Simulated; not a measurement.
Surface: Si(100) 2x1 dimer surface, one row of 4 dimers, 5 layers, bottom layer H-capped and fixed, every top atom capped by H; cell 7.7 x 15.3 Å; H removed to leave two bare dimers; about 5 Å thick over the host's atoms, 24 atoms held; the lower dihydride is canted and the layers over it are shifted sideways by a few tenths of an Å, alike in all states. All values below come from PBE-D3(BJ) (plane waves to 420 eV, PAW). k mesh 2 x 1 x 1. The slab states were run without spin polarisation, though the end of this step leaves P and Si(1) each one bond short: an open-shell state, which was not tried, could lie lower there and near the top of the path. Results hold for this slab, coverage and mesh. Barriers come from a climbing-image nudged elastic band between relaxed ends, or a saddle search from its top (force threshold 0.05 eV/Å), without zero-point or thermal terms. The program's default check of the saddle order raised no doubt, which doesn't prove first order. The ends were relaxed from one prepared geometry each.

Step: the adsorbed fragment of PH3 loses a further H to the nearest free site, starting from the product of an earlier step (PH3 dissociates at its P-H bond, P on Si and H on Si (intradimer)).

Start:

| atom | x (Å) | y (Å) | z (Å) |
|---|---|---|---|
| Si(1) | 2.035 | 4.475 | 7.176 |
| Si(3) | 4.255 | 4.477 | 7.838 |
| Si(6) | 4.682 | 2.608 | 6.427 |
| Si(7) | 4.685 | 6.335 | 6.414 |
| Si(32) | 4.128 | 8.293 | 7.604 |
| P(a0) | 4.889 | 8.407 | 9.748 |
| H(a1) | 8.843 | 8.287 | 9.015 |
| H(a2) | 4.706 | 7.000 | 9.969 |
| H(a3) | 6.258 | 8.232 | 9.355 |

End:

| atom | x (Å) | y (Å) | z (Å) |
|---|---|---|---|
| Si(1) | 1.787 | 4.491 | 7.315 |
| Si(3) | 4.139 | 4.472 | 7.590 |
| Si(6) | 4.716 | 2.527 | 6.402 |
| Si(7) | 4.691 | 6.421 | 6.409 |
| Si(32) | 4.096 | 8.330 | 7.716 |
| P(a0) | 4.783 | 8.557 | 9.791 |
| H(a1) | 8.763 | 8.300 | 9.008 |
| H(a2) | 4.551 | 4.496 | 9.033 |
| H(a3) | 6.079 | 8.983 | 9.331 |

Question: Give the geometry at the top of the path.

Answer: 
```
atom    x (Å)  y (Å)  z (Å)
------  -----  -----  -----
Si(1)    1.89   4.52   7.23
Si(3)    4.17   4.59   7.66
Si(6)    4.71   2.59   6.48
Si(7)    4.65   6.41   6.28
Si(32)   4.10   8.21   7.71
P(a0)    4.74   7.55   9.74
H(a1)    8.77   8.28   9.01
H(a2)    4.51   5.34   9.03
H(a3)    6.12   7.48   9.33
```
It lies 1.01 eV over the start.
